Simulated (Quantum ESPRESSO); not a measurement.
# A self-consistent single point of AsO2 (Pnma, 24 atoms in the cell) with Quantum ESPRESSO

Computed with LDA (PZ), GBRV 1.5 ultrasoft (LDA) pseudopotentials (plane waves; Quantum ESPRESSO).

This input was run:

```fortran
&control
  calculation = 'scf',
  prefix = 'AsO2',
  outdir = './out',
  pseudo_dir = './',
  tprnfor = .true.,
  tstress = .true.,
/
&system
  ibrav = 0,
  nat = 24,
  ntyp = 2,
  ecutwfc = 40,
  ecutrho = 200,
  occupations = 'smearing',
  smearing = 'gaussian',
  degauss = 0.000734986,
/
&electrons
  conv_thr = 1.0d-9,
/
ATOMIC_SPECIES
As    74.9216  as_lda_v1.uspp.F.UPF
O     15.9990  o_lda_v1.2.uspp.F.UPF
ATOMIC_POSITIONS crystal
As    0.7659300000    0.2500000000    0.6993200000
As    0.2340700000    0.7500000000    0.3006800000
As    0.7340700000    0.7500000000    0.1993200000
As    0.2659300000    0.2500000000    0.8006800000
As    0.5741200000    0.2500000000    0.3300700000
As    0.4258800000    0.7500000000    0.6699300000
As    0.9258800000    0.7500000000    0.8300700000
As    0.0741200000    0.2500000000    0.1699300000
O     0.4090300000    0.2500000000    0.4427400000
O     0.5909700000    0.7500000000    0.5572600000
O     0.0909700000    0.7500000000    0.9427400000
O     0.9090300000    0.2500000000    0.0572600000
O     0.7479500000    0.2500000000    0.4492400000
O     0.2520500000    0.7500000000    0.5507600000
O     0.7520500000    0.7500000000    0.9492400000
O     0.2479500000    0.2500000000    0.0507600000
O     0.0881100000    0.9957400000    0.3179300000
O     0.9118900000    0.0042600000    0.6820700000
O     0.4118900000    0.0042600000    0.8179300000
O     0.5881100000    0.9957400000    0.1820700000
O     0.5881100000    0.5042600000    0.1820700000
O     0.4118900000    0.4957400000    0.8179300000
O     0.9118900000    0.4957400000    0.6820700000
O     0.0881100000    0.5042600000    0.3179300000
K_POINTS automatic
3 5 4  0 0 0
CELL_PARAMETERS angstrom
   8.6147700000     0.0000000000     0.0000000000
   0.0000000000     5.2635100000     0.0000000000
   0.0000000000     0.0000000000     7.2948400000
```

Log, with long lists cut:

```
     Message from routine setup:
     using ibrav=0 with symmetry is DISCOURAGED, use correct ibrav instead
     G-vector sticks info
     --------------------
     sticks:   dense  smooth     PW     G-vecs:    dense   smooth      PW
     Sum        2573    2061    587               106575    76223   11263

     bravais-lattice index     =            0
     lattice parameter (alat)  =      16.2796  a.u.
     unit-cell volume          =    2232.1918 (a.u.)^3
     number of atoms/cell      =           24
     number of atomic types    =            2
     number of electrons       =       136.00
     number of Kohn-Sham states=           82
     kinetic-energy cutoff     =      40.0000  Ry
     charge density cutoff     =     200.0000  Ry
     scf convergence threshold =      1.0E-09
     mixing beta               =       0.7000
     number of iterations used =            8  plain     mixing
     Exchange-correlation= SLA  PZ   NOGX NOGC
                           (   1   1   0   0   0   0   0)

     crystal axes: (cart. coord. in units of alat)
               a(1) = (   1.000000   0.000000   0.000000 )
               a(2) = (   0.000000   0.610987   0.000000 )
               a(3) = (   0.000000   0.000000   0.846783 )

     reciprocal axes: (cart. coord. in units 2 pi/alat)
               b(1) = (  1.000000  0.000000  0.000000 )
               b(2) = (  0.000000  1.636697  0.000000 )
               b(3) = (  0.000000  0.000000  1.180940 )

     ./as_lda_v1.uspp.F.UPF
     Pseudo is Ultrasoft + core correction, Zval =  5.0
     Using radial grid of  875 points,  6 beta functions with:
     Q(r) pseudized with  8 coefficients,  rinner =    1.300   1.300   1.300
                                                       1.300   1.300

     ./o_lda_v1.2.uspp.F.UPF
     Pseudo is Ultrasoft + core correction, Zval =  6.0
     Using radial grid of  737 points,  5 beta functions with:
   [... lines left out ...]
        17        O      tau(  17) = (   0.0881100   0.6083839   0.2692177  )
        18        O      tau(  18) = (   0.9118900   0.0026028   0.5775652  )
        19        O      tau(  19) = (   0.4118900   0.0026028   0.6926091  )
        20        O      tau(  20) = (   0.5881100   0.6083839   0.1541738  )
        21        O      tau(  21) = (   0.5881100   0.3080962   0.1541738  )
        22        O      tau(  22) = (   0.4118900   0.3028906   0.6926091  )
        23        O      tau(  23) = (   0.9118900   0.3028906   0.5775652  )
        24        O      tau(  24) = (   0.0881100   0.3080962   0.2692177  )

     number of k points=    18  Gaussian smearing, width (Ry)=  0.0007
                       cart. coord. in units 2pi/alat
        k(    1) = (   0.0000000   0.0000000   0.0000000), wk =   0.0333333
        k(    2) = (   0.0000000   0.0000000   0.2952351), wk =   0.0666667
        k(    3) = (   0.0000000   0.0000000  -0.5904701), wk =   0.0333333
   [... 15 lines left out ...]

     Dense  grid:   106575 G-vectors     FFT dimensions: (  80,  48,  64)

     Smooth grid:    76223 G-vectors     FFT dimensions: (  72,  48,  60)

     Initial potential from superposition of free atoms

     starting charge     135.9983, renormalised to     136.0000
     Self-consistent Calculation

     iteration #  1     ecut=    40.00 Ry     beta= 0.70
     Davidson diagonalization with overlap
     ethr =  1.00E-02,  avg # of iterations =  2.0

     total energy              =    -831.48242773 Ry
     estimated scf accuracy    <       6.22922453 Ry

     iteration #  2     ecut=    40.00 Ry     beta= 0.70
     Davidson diagonalization with overlap
     ethr =  4.58E-03,  avg # of iterations =  3.0

     total energy              =    -833.00981708 Ry
     estimated scf accuracy    <       8.29589162 Ry

     iteration #  3     ecut=    40.00 Ry     beta= 0.70
     Davidson diagonalization with overlap
     ethr =  4.58E-03,  avg # of iterations =  2.0

     total energy              =    -834.45482446 Ry
     estimated scf accuracy    <       0.06524283 Ry

   [... 7 blocks of this kind left out ...]

     iteration # 11     ecut=    40.00 Ry     beta= 0.70
     Davidson diagonalization with overlap
     ethr =  5.73E-11,  avg # of iterations =  5.1

     total energy              =    -834.49812553 Ry
     estimated scf accuracy    <       0.00000003 Ry

     iteration # 12     ecut=    40.00 Ry     beta= 0.70
     Davidson diagonalization with overlap
     ethr =  2.36E-11,  avg # of iterations =  2.1
     End of self-consistent calculation

          k = 0.0000 0.0000 0.0000 (  9487 PWs)   bands (ev):

   -17.2054 -16.9686 -16.5807 -16.4850 -15.5200 -15.4569 -14.4323 -14.4292
   -14.3957 -14.3597 -14.3579 -14.3576 -13.8010 -13.7542 -13.6371 -13.5108
    -8.5706  -8.4851  -7.2887  -7.0967  -5.1734  -4.9941  -3.5401  -3.3278
    -2.6736  -2.4289  -2.2664  -2.2359  -2.2076  -2.1686  -2.0757  -1.9305
    -1.7450  -1.3028  -1.1755  -0.8760  -0.8119  -0.4092  -0.3505  -0.0500
     0.1630   0.1972   0.3423   0.4239   0.8659   0.9146   1.0618   1.1900
     1.3524   1.4818   1.4912   1.5961   1.6517   1.8072   1.9338   1.9592
     2.2670   2.3074   2.4992   2.5265   2.5465   2.6435   2.6736   2.7633
     2.8263   2.9201   2.9214   2.9287   6.8051   6.8892   7.5734   8.3390
     8.3431   8.4119   8.4276   8.7229   9.0154   9.0554   9.1147   9.4252
     9.6920   9.8315

          k = 0.0000 0.0000 0.2952 (  9532 PWs)   bands (ev):

   -17.1377 -16.9238 -16.6977 -16.6204 -15.3160 -15.2909 -14.6156 -14.5164
   -14.4248 -14.3975 -14.3619 -14.3616 -13.7227 -13.7075 -13.6427 -13.5321
    -8.4180  -8.3193  -7.5146  -7.3940  -4.8770  -4.7402  -3.8463  -3.5209
    -2.6281  -2.5016  -2.3443  -2.3241  -2.2301  -2.0471  -1.9022  -1.7780
    -1.6568  -1.2975  -1.1624  -0.8363  -0.7300  -0.4459  -0.3825  -0.2861
    -0.0079   0.0571   0.4275   0.5939   0.7823   0.9360   1.1100   1.2903
     1.3513   1.4465   1.4830   1.6327   1.6844   1.7850   1.9084   1.9987
     2.2817   2.2985   2.3066   2.3568   2.6975   2.7274   2.7446   2.7981
     2.8086   2.9052   2.9216   2.9602   6.8396   7.1511   7.4890   7.9977
     8.3242   8.3808   8.4026   8.6917   8.8825   9.0150   9.1520   9.4852
     9.5978   9.6615

   [... 16 blocks of this kind left out ...]

     the Fermi energy is     3.5006 ev

!    total energy              =    -834.49812554 Ry
     estimated scf accuracy    <          4.5E-10 Ry
     smearing contrib. (-TS)   =      -0.00000000 Ry
     internal energy E=F+TS    =    -834.49812554 Ry

     The total energy is F=E-TS. E is the sum of the following terms:
     one-electron contribution =    -242.61193073 Ry
   [... lines left out ...]
     atom   12 type  2   force =    -0.02328757    0.00000000   -0.01298081
     atom   13 type  2   force =     0.01712941    0.00000000   -0.00297216
     atom   14 type  2   force =    -0.01712941   -0.00000000    0.00297216
     atom   15 type  2   force =    -0.01712941   -0.00000000   -0.00297216
     atom   16 type  2   force =     0.01712941    0.00000000    0.00297216
     atom   17 type  2   force =    -0.01024194   -0.00534848    0.01479738
     atom   18 type  2   force =     0.01024194    0.00534848   -0.01479738
     atom   19 type  2   force =     0.01024194    0.00534848    0.01479738
     atom   20 type  2   force =    -0.01024194   -0.00534848   -0.01479738
     atom   21 type  2   force =    -0.01024194    0.00534848   -0.01479738
     atom   22 type  2   force =     0.01024194   -0.00534848    0.01479738
     atom   23 type  2   force =     0.01024194   -0.00534848   -0.01479738
     atom   24 type  2   force =    -0.01024194    0.00534848    0.01479738

     Total force =     0.101952     Total SCF correction =     0.000047

          total   stress  (Ry/bohr**3)                   (kbar)     P=       16.94
   0.00016833   0.00000000   0.00000000           24.76        0.00        0.00
   0.00000000   0.00007253   0.00000000            0.00       10.67        0.00
   0.00000000   0.00000000   0.00010455            0.00        0.00       15.38

   JOB DONE.
```

The run converged in 12 iterations.

The starting cell comes from a database of computed structures (which also holds hypothetical and non-ambient phases and stackings), without a prior relaxation at this level.

Cost on one core of a shared machine: roughly 10 min.
